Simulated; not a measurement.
## MgS (rocksalt structure, Fm-3m, No. 225, reached from an HgTe-type start): smallest direct gap on the k points sampled by level of theory

No measured value is used here.

| level (code) | value (eV) | cell (Å³/atom) |
|---|---|---|
| LDA | 3.64 | 16.87 |
| PBE | 3.60 | 17.88 |
| PBEsol | 3.68 | 17.39 |
| r²SCAN | 4.46 | 17.39 |
| HSE06 | 4.86 | 17.39 |
| PBE0 | 5.59 | 17.39 |
| r²SCAN0 | 6.04 | 17.39 |

Computed values are for a static lattice.  Values are at the PBEsol cell; LDA at the level's own relaxed cell; PBE at the level's own equilibrium cell. Cutoffs differ between the levels; the k mesh is 12×12×4 for LDA, PBE, PBEsol and r²SCAN and 9×9×4 for the hybrids. The cell is a six-atom hexagonal one, three times the primitive cell, so bands are folded and the smallest direct gap can lie below that of the primitive cell. The program's density-functional and Hartree–Fock values are scalar-relativistic unless marked +SOC, with PAW data made under PBE.

Mg and S were put on the sites of the HgTe type, and the relaxed cell is rocksalt, the usual phase of MgS, to within small displacements.

The program is a quantum-chemistry and plane-wave code.
